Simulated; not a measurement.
```xyz
6
Lattice="3.3335 0.0000 0.0000 -1.6668 2.8869 0.0000 0.0000 0.0000 12.7507" Properties=species:S:1:pos:R:3 pbc="T T T"
Mo     0.0000     1.9246     3.1877
Mo     1.6668     0.9623     9.5630
Se     0.0000     1.9246     7.9221
Se     1.6668     0.9623     1.5468
Se     1.6668     0.9623     4.8286
Se     0.0000     1.9246    11.2039
```

No spin polarisation.

A single point on MoSe2 with a change (isotropic strain +3.28 %), its geometry relaxed with PBEsol-D3(BJ).

All numbers come from plane-wave PAW DFT at the r2SCAN level (unnamed code 500 eV), spin-orbit coupling left out, earlier PAW set. k-mesh 12×12×3 (Γ-centred); smearing 0.05 eV (Fermi–Dirac).

Task: Predict the gap character and smallest direct gap.

Result: The gap character comes out as indirect, Γ → K–Γ (44 % along). The smallest direct gap is 1.39 eV.

Single points use the geometry relaxed with PBEsol-D3(BJ). No phonon test of stability was made. The cell was made from MoSe$_{2}$ in the 2H-MoS2 type structure (space group P6_3/mmc, No. 194; layered, stacked along the Cartesian z axis) by this change: isotropic strain +3.28 %.
